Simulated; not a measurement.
Results of dielectric-dependent PBE hybrid (PAW) for stishovite (SiO2).

Run with plane-wave cutoff 460 eV, 6×6×8 k mesh (along the axes of the cell as run), Fermi–Dirac smearing 0.01 eV, exact-exchange fraction 0.291 as found, scalar-relativistic PAW data made under PBE.

Cell (measured lattice):

```
O2Si
1.0
    4.17900     0.00000     0.00000
    0.00000     4.17900     0.00000
    0.00000     0.00000     2.66490
Si O
2 4
Direct
  0.00000   0.00000   0.00000
  0.50000   0.50000   0.50000
  0.30566   0.30566   0.00000
  0.80566   0.19434   0.50000
  0.19434   0.80566   0.50000
  0.69434   0.69434   0.00000
```

### Question
Predict the band gap.

### Answer

- band gap = 8.98 eV (on the SCF k mesh) (direct)

Note: cell and atoms aren't relaxed at this level (largest force component 0.10 eV/Å, pressure -2.5 GPa).

Computed values are for the static lattice.

The result took about 2.6 core-minutes (a rough figure).
